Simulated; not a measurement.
Pd, response to strain

The parent structure is Pd in the fcc (Cu type) structure (space group Fm-3m, No. 225; a = 3.945 Å; relaxed with 0.1 eV smearing). Axes: x, y, z lie along the cube axes.

Strains are applied to the cell and any free atomic positions relax; under biaxial strain the out-of-plane vector relaxes too.

Computed with DFT with PBE, PAW potentials and a 420 eV plane-wave cutoff, without spin-orbit coupling, earlier PAW set.

Notes on the quantities. pressure: mean of the normal stresses, compression positive; energy relative to the base: free energy F.

```json
[
 {"change": "base", "pressure": "0.0 GPa", "energy relative to the base": "0 meV/atom", "shortest interatomic distance": "5.272 bohr", "space group": "Fm-3m (No. 225)"},
 {"change": "biaxial strain +4.55 %, plane normal [001], relaxed out of plane", "pressure": "-2.4 GPa", "energy relative to the base": "+19 meV/atom", "shortest interatomic distance": "5.219 bohr", "space group": "I4/mmm (No. 139)"},
 {"change": "isotropic strain +3.97 %", "pressure": "-14.0 GPa", "energy relative to the base": "+95 meV/atom", "shortest interatomic distance": "5.481 bohr", "space group": "Fm-3m (No. 225)"},
 {"change": "uniaxial strain ε_xx = −3.45 %", "pressure": "6.5 GPa", "energy relative to the base": "+12 meV/atom", "shortest interatomic distance": "5.182 bohr", "space group": "I4/mmm (No. 139)"},
 {"change": "uniaxial strain ε_xx = −2.45 %", "pressure": "4.5 GPa", "energy relative to the base": "+6.1 meV/atom", "shortest interatomic distance": "5.208 bohr", "space group": "I4/mmm (No. 139)"},
 {"change": "uniaxial strain ε_xx = −0.25 %", "pressure": "0.4 GPa", "energy relative to the base": "+0.1 meV/atom", "shortest interatomic distance": "5.265 bohr", "space group": "I4/mmm (No. 139)"},
 {"change": "uniaxial strain ε_yy = +2.94 %", "pressure": "-4.4 GPa", "energy relative to the base": "+7.9 meV/atom", "shortest interatomic distance": "5.272 bohr", "space group": "I4/mmm (No. 139)"},
 {"change": "uniaxial strain ε_zz = −0.66 %", "pressure": "1.1 GPa", "energy relative to the base": "+0.4 meV/atom", "shortest interatomic distance": "5.255 bohr", "space group": "I4/mmm (No. 139)"},
 {"change": "uniaxial strain ε_zz = +1.82 %", "pressure": "-2.8 GPa", "energy relative to the base": "+3.1 meV/atom", "shortest interatomic distance": "5.272 bohr", "space group": "I4/mmm (No. 139)"},
 {"change": "tensor shear ε_yz = −0.94 %", "pressure": "0.1 GPa", "energy relative to the base": "+1.2 meV/atom", "shortest interatomic distance": "5.222 bohr", "space group": "Immm (No. 71)"}
]
```

Stability against distortions was not tested. The final runs are not spin-polarised. Pd lies near a magnetic instability that expansion can trigger; it was not tested.
